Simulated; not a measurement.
Consider Zn vacancy in ZnF2 (P4_2/mnm), charge state -2. Calculation: PBE, PAW (plane waves to 420 eV).

72-site cell at the relaxed PBE lattice, the Γ point alone, smearing 0.01 eV, spin-restricted, no finite-size correction. No zero-point or tunnelling terms. The charge state is imposed; whether it is stable for some Fermi level was not computed. Forms of the defect that were not tried may lie lower.

Barriers: single points on a 2×2×2 k-point mesh shifted by half a step at the bands' geometries.

A. a nearby Zn atom hops onto the vacant site; the atom moves 3.01 Å along (0.00, 0.00, -0.95) of the unit cell; the moving atom starts with neighbours 2 F at 1.96, 2 F at 2.11, 2 F at 2.13 Å and ends with 2 F at 1.96, 2 F at 2.11, 2 F at 2.13 Å; saddle order not checked, on a symmetry element.
B. a nearby Zn atom hops onto the vacant site; the atom moves 3.67 Å along (-0.49, 0.49, 0.49) of the unit cell; the moving atom starts with neighbours F at 1.94, F at 2.05, 2 F at 2.08, F at 2.11, F at 2.13 Å and ends with F at 1.92, 3 F at 2.08, 2 F at 2.12 Å; saddle order not checked.

A band can be held on a symmetry element, so unchecked saddle points there may be too high.

Problem. Rank these by forward barrier (lowest first), as PBE, PAW gives it.

Solution. A (0.88 eV), B (0.99 eV)
